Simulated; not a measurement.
# LiB (Pnma, No. 62, 8 atoms in the cell; start mp-16726)

All values below come from PBEsol (PAW).

Numerical settings: plane-wave cutoff 520 eV, 10×18×10 k mesh (along the axes of the cell as run), Fermi–Dirac smearing 0.05 eV, scalar-relativistic PAW data made under PBE.

Cell (relaxed at this level):

```yaml
crystal:
  lattice:
    - [6.09887, 0.00000, 0.00000]
    - [0.00000, 3.07060, 0.00000]
    - [0.00000, 0.00000, 5.62671]
  atoms:
    - { symbol: Li, position: [0.25612, 0.25000, 0.24280] }
    - { symbol: Li, position: [0.74388, 0.75000, 0.75720] }
    - { symbol: Li, position: [0.24388, 0.75000, 0.74280] }
    - { symbol: Li, position: [0.75612, 0.25000, 0.25720] }
    - { symbol: B, position: [0.49936, 0.25000, 0.52837] }
    - { symbol: B, position: [0.50064, 0.75000, 0.47163] }
    - { symbol: B, position: [0.00064, 0.75000, 0.02837] }
    - { symbol: B, position: [0.99936, 0.25000, 0.97163] }
```

```yaml
band_gap: zero (no gap)
```

Note: the relaxation could not lower the start's symmetry, so the cell can be a saddle point above a distorted one.

A start named mp-… is a Materials Project structure, which need not be a measured phase.
